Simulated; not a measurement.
The starting structures come from a database of crystals and need not be the phases stable at ambient conditions.

By PBEsol, the system below comes out a metal.

Number of open channels of spin up (imposed ferromagnetic order) at the Fermi level over the two-dimensional zone of Mn$_{3}$Ga (I4/mmm, not sure to be the ambient phase, 4 atoms a cell, 12.2 Å³ an atom, -9 GPa at this level), current along the normal of (001), in fractions of the in-plane reciprocal vectors; no spin-orbit coupling.

All values below come from PBEsol (plane waves, PAW).

```
|333333110000000001133333|
|333331111000000011113333|
|333331111100000111113333|
|333311111130003111111333|
|331111111113031111111113|
|311111111113331111111111|
|011111111111311111111111|
|001111111111111111111110|
|000111111111111111111100|
|000031111111311111113000|
|000003311116861111330000|
|000000331138983113300000|
|000003311116861111330000|
|000031111111311111113000|
|000111111111111111111100|
|001111111111111111111110|
|011111111111311111111111|
|311111111113331111111111|
|331111111113031111111113|
|333311111130003111111333|
|333331111100000111113333|
|333331111000000011113333|
|333333110000000001133333|
|333333300000000000333333|
```
Scale: ten equal steps from 0 (start of '0') to 6 (end of '9'), in the order '0123456789'; x runs from -0.500 to 0.458, y from -0.500 (bottom) to 0.458 (top).

**Question.** The cell's area is 14.22 Å². Estimate the mean number of channels and the conductance per area of one spin.

**Answer.** Mean 1.07 channels, 21 % of the zone closed; G/A = 3.874 × 10⁻⁵ S × 1.07 / 14.22 Å² = 0.29 × 10¹⁵ S/m².
